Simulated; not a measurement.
A structure of rock-salt TiC (1 1 0) on cubic CsPbBr3 (1 1 0) (film strained to the substrate, started from cuts of the bulks and a machine-learned relaxation; slabs Cs4Pb4Br10 and C24Ti24, which can lie off the formulas) off equilibrium:

```yaml
crystal:
  lattice:
    - [8.48528, 0.00000, 0.00161]
    - [0.00000, 6.00000, -0.04544]
    - [-0.70227, -2.69569, 25.99386]
  atoms:
    - { symbol: Cs, position: [0.67985, 0.00855, 0.08439] }
    - { symbol: Pb, position: [0.08463, 0.31914, 0.01886] }
    - { symbol: Br, position: [0.32127, 0.82041, 0.03112] }
    - { symbol: Cs, position: [0.19630, 0.12672, 0.23083] }
    - { symbol: Pb, position: [0.69243, 0.57214, 0.21312] }
    - { symbol: Br, position: [0.41671, 0.43226, 0.14358] }
    - { symbol: Br, position: [0.90469, 0.53353, 0.11501] }
    - { symbol: Br, position: [0.72406, 0.07964, 0.22749] }
    - { symbol: Cs, position: [0.69026, 0.12598, 0.36832] }
    - { symbol: Pb, position: [0.21888, 0.67110, 0.38540] }
    - { symbol: Br, position: [0.96067, 0.62602, 0.29779] }
    - { symbol: Br, position: [0.45921, 0.62485, 0.30007] }
    - { symbol: Br, position: [0.19648, 0.16505, 0.37184] }
    - { symbol: Cs, position: [0.20141, 0.21945, 0.51411] }
    - { symbol: Pb, position: [0.80199, 0.85475, 0.57729] }
    - { symbol: Br, position: [0.48550, 0.79449, 0.46039] }
    - { symbol: Br, position: [0.98822, 0.69385, 0.47755] }
    - { symbol: Br, position: [0.56855, 0.35426, 0.56520] }
    - { symbol: C, position: [0.30449, 0.63978, 0.64729] }
    - { symbol: C, position: [0.30411, 0.13819, 0.64702] }
    - { symbol: C, position: [0.80870, 0.64220, 0.64615] }
    - { symbol: C, position: [0.80850, 0.13492, 0.64602] }
    - { symbol: C, position: [0.56056, 0.41736, 0.70614] }
    - { symbol: C, position: [0.56091, 0.91767, 0.70596] }
    - { symbol: C, position: [0.06068, 0.41829, 0.70754] }
    - { symbol: C, position: [0.06150, 0.91831, 0.70795] }
    - { symbol: C, position: [0.31635, 0.19780, 0.76852] }
    - { symbol: C, position: [0.31649, 0.69821, 0.76848] }
    - { symbol: C, position: [0.81616, 0.19838, 0.76723] }
    - { symbol: C, position: [0.81615, 0.69594, 0.76721] }
    - { symbol: C, position: [0.57148, 0.97660, 0.82757] }
    - { symbol: C, position: [0.57135, 0.47690, 0.82760] }
    - { symbol: C, position: [0.07166, 0.97576, 0.82897] }
    - { symbol: C, position: [0.07176, 0.47820, 0.82896] }
    - { symbol: C, position: [0.32733, 0.75693, 0.88995] }
    - { symbol: C, position: [0.32700, 0.25659, 0.89015] }
    - { symbol: C, position: [0.82715, 0.75606, 0.88869] }
    - { symbol: C, position: [0.82648, 0.25552, 0.88823] }
    - { symbol: C, position: [0.58342, 0.53383, 0.94871] }
    - { symbol: C, position: [0.58362, 0.03647, 0.94924] }
    - { symbol: C, position: [0.07938, 0.53169, 0.94993] }
    - { symbol: C, position: [0.07935, 0.03864, 0.95028] }
    - { symbol: Ti, position: [0.31184, 0.41846, 0.70809] }
    - { symbol: Ti, position: [0.31370, 0.91787, 0.70683] }
    - { symbol: Ti, position: [0.80968, 0.41667, 0.70412] }
    - { symbol: Ti, position: [0.80893, 0.91791, 0.70747] }
    - { symbol: Ti, position: [0.55100, 0.63652, 0.65042] }
    - { symbol: Ti, position: [0.55088, 0.14465, 0.65030] }
    - { symbol: Ti, position: [0.06064, 0.64251, 0.65354] }
    - { symbol: Ti, position: [0.06023, 0.14162, 0.65373] }
    - { symbol: Ti, position: [0.32148, 0.97693, 0.82757] }
    - { symbol: Ti, position: [0.32157, 0.47691, 0.82772] }
    - { symbol: Ti, position: [0.82149, 0.97612, 0.82685] }
    - { symbol: Ti, position: [0.82101, 0.47588, 0.82636] }
    - { symbol: Ti, position: [0.56671, 0.19790, 0.76844] }
    - { symbol: Ti, position: [0.56656, 0.69805, 0.76835] }
    - { symbol: Ti, position: [0.06648, 0.19812, 0.76932] }
    - { symbol: Ti, position: [0.06665, 0.69816, 0.76982] }
    - { symbol: Ti, position: [0.33703, 0.53732, 0.94570] }
    - { symbol: Ti, position: [0.33691, 0.02944, 0.94587] }
    - { symbol: Ti, position: [0.82712, 0.53143, 0.94258] }
    - { symbol: Ti, position: [0.82743, 0.03256, 0.94259] }
    - { symbol: Ti, position: [0.57607, 0.75650, 0.88820] }
    - { symbol: Ti, position: [0.57420, 0.25645, 0.88898] }
    - { symbol: Ti, position: [0.07820, 0.75752, 0.89213] }
    - { symbol: Ti, position: [0.07903, 0.25612, 0.88861] }
```

Computed with PBE (plane waves to 420 eV, PAW). Scalar-relativistic, without spin–orbit coupling; the runs are not spin-polarised. Its k-point mesh 3×5×1, Fermi–Dirac width 0.05 eV.

Task: What forces act on the atoms (eV/Å, in the order given), and what is the pressure?

Result: 
```json
[
 {"atom": "Cs1", "Fx": "-0.060", "Fy": "0.076", "Fz": "0.111"},
 {"atom": "Pb2", "Fx": "0.305", "Fy": "0.042", "Fz": "0.624"},
 {"atom": "Br3", "Fx": "0.164", "Fy": "0.056", "Fz": "-0.148"},
 {"atom": "Cs4", "Fx": "-0.042", "Fy": "-0.029", "Fz": "0.007"},
 {"atom": "Pb5", "Fx": "-0.038", "Fy": "-0.185", "Fz": "-0.081"},
 {"atom": "Br6", "Fx": "0.137", "Fy": "0.131", "Fz": "0.077"},
 {"atom": "Br7", "Fx": "-0.259", "Fy": "0.085", "Fz": "0.434"},
 {"atom": "Br8", "Fx": "0.006", "Fy": "0.080", "Fz": "-0.116"},
 {"atom": "Cs9", "Fx": "0.040", "Fy": "0.009", "Fz": "0.027"},
 {"atom": "Pb10", "Fx": "0.022", "Fy": "0.118", "Fz": "0.099"},
 {"atom": "Br11", "Fx": "-0.009", "Fy": "-0.008", "Fz": "-0.005"},
 {"atom": "Br12", "Fx": "0.012", "Fy": "-0.014", "Fz": "0.007"},
 {"atom": "Br13", "Fx": "0.009", "Fy": "-0.044", "Fz": "0.110"},
 {"atom": "Cs14", "Fx": "0.065", "Fy": "-0.058", "Fz": "-0.110"},
 {"atom": "Pb15", "Fx": "-0.287", "Fy": "-0.011", "Fz": "-0.650"},
 {"atom": "Br16", "Fx": "-0.165", "Fy": "-0.088", "Fz": "-0.157"},
 {"atom": "Br17", "Fx": "0.248", "Fy": "-0.032", "Fz": "-0.428"},
 {"atom": "Br18", "Fx": "-0.151", "Fy": "-0.057", "Fz": "0.132"},
 {"atom": "C19", "Fx": "-0.239", "Fy": "-0.167", "Fz": "0.487"},
 {"atom": "C20", "Fx": "-0.284", "Fy": "0.175", "Fz": "0.431"},
 {"atom": "C21", "Fx": "0.453", "Fy": "-0.687", "Fz": "1.028"},
 {"atom": "C22", "Fx": "0.398", "Fy": "0.777", "Fz": "1.187"},
 {"atom": "C23", "Fx": "-0.119", "Fy": "0.025", "Fz": "-0.409"},
 {"atom": "C24", "Fx": "-0.065", "Fy": "-0.004", "Fz": "-0.077"},
 {"atom": "C25", "Fx": "0.210", "Fy": "0.002", "Fz": "-0.376"},
 {"atom": "C26", "Fx": "0.099", "Fy": "-0.019", "Fz": "-0.410"},
 {"atom": "C27", "Fx": "0.118", "Fy": "0.008", "Fz": "-0.172"},
 {"atom": "C28", "Fx": "0.007", "Fy": "-0.026", "Fz": "-0.067"},
 {"atom": "C29", "Fx": "-0.021", "Fy": "-0.110", "Fz": "0.150"},
 {"atom": "C30", "Fx": "0.034", "Fy": "0.114", "Fz": "0.207"},
 {"atom": "C31", "Fx": "-0.092", "Fy": "0.008", "Fz": "0.165"},
 {"atom": "C32", "Fx": "0.012", "Fy": "-0.024", "Fz": "0.071"},
 {"atom": "C33", "Fx": "0.039", "Fy": "0.121", "Fz": "-0.169"},
 {"atom": "C34", "Fx": "-0.036", "Fy": "-0.110", "Fz": "-0.207"},
 {"atom": "C35", "Fx": "0.128", "Fy": "-0.030", "Fz": "0.435"},
 {"atom": "C36", "Fx": "0.077", "Fy": "0.007", "Fz": "0.059"},
 {"atom": "C37", "Fx": "-0.211", "Fy": "-0.011", "Fz": "0.374"},
 {"atom": "C38", "Fx": "-0.115", "Fy": "0.039", "Fz": "0.387"},
 {"atom": "C39", "Fx": "0.208", "Fy": "0.180", "Fz": "-0.515"},
 {"atom": "C40", "Fx": "0.288", "Fy": "-0.185", "Fz": "-0.450"},
 {"atom": "C41", "Fx": "-0.440", "Fy": "0.662", "Fz": "-0.977"},
 {"atom": "C42", "Fx": "-0.366", "Fy": "-0.778", "Fz": "-1.262"},
 {"atom": "Ti43", "Fx": "-0.134", "Fy": "0.011", "Fz": "0.196"},
 {"atom": "Ti44", "Fx": "-0.230", "Fy": "0.000", "Fz": "0.547"},
 {"atom": "Ti45", "Fx": "0.143", "Fy": "-0.006", "Fz": "0.447"},
 {"atom": "Ti46", "Fx": "0.047", "Fy": "0.056", "Fz": "-0.040"},
 {"atom": "Ti47", "Fx": "0.079", "Fy": "0.180", "Fz": "-0.403"},
 {"atom": "Ti48", "Fx": "0.154", "Fy": "-0.141", "Fz": "-0.398"},
 {"atom": "Ti49", "Fx": "-0.098", "Fy": "0.472", "Fz": "0.155"},
 {"atom": "Ti50", "Fx": "-0.132", "Fy": "-0.445", "Fz": "0.215"},
 {"atom": "Ti51", "Fx": "-0.068", "Fy": "-0.050", "Fz": "0.023"},
 {"atom": "Ti52", "Fx": "-0.137", "Fy": "0.008", "Fz": "-0.025"},
 {"atom": "Ti53", "Fx": "0.110", "Fy": "0.003", "Fz": "-0.264"},
 {"atom": "Ti54", "Fx": "0.158", "Fy": "-0.019", "Fz": "-0.033"},
 {"atom": "Ti55", "Fx": "0.014", "Fy": "0.021", "Fz": "0.011"},
 {"atom": "Ti56", "Fx": "0.098", "Fy": "-0.029", "Fz": "0.032"},
 {"atom": "Ti57", "Fx": "-0.114", "Fy": "-0.010", "Fz": "0.272"},
 {"atom": "Ti58", "Fx": "-0.125", "Fy": "0.048", "Fz": "0.029"},
 {"atom": "Ti59", "Fx": "-0.085", "Fy": "-0.156", "Fz": "0.410"},
 {"atom": "Ti60", "Fx": "-0.168", "Fy": "0.145", "Fz": "0.392"},
 {"atom": "Ti61", "Fx": "0.101", "Fy": "-0.461", "Fz": "-0.070"},
 {"atom": "Ti62", "Fx": "0.159", "Fy": "0.449", "Fz": "-0.228"},
 {"atom": "Ti63", "Fx": "0.127", "Fy": "-0.053", "Fz": "-0.241"},
 {"atom": "Ti64", "Fx": "0.222", "Fy": "0.005", "Fz": "-0.449"},
 {"atom": "Ti65", "Fx": "-0.141", "Fy": "0.001", "Fz": "-0.465"},
 {"atom": "Ti66", "Fx": "-0.060", "Fy": "-0.064", "Fz": "0.062"}
]
```

Pressure: 2.02 GPa.
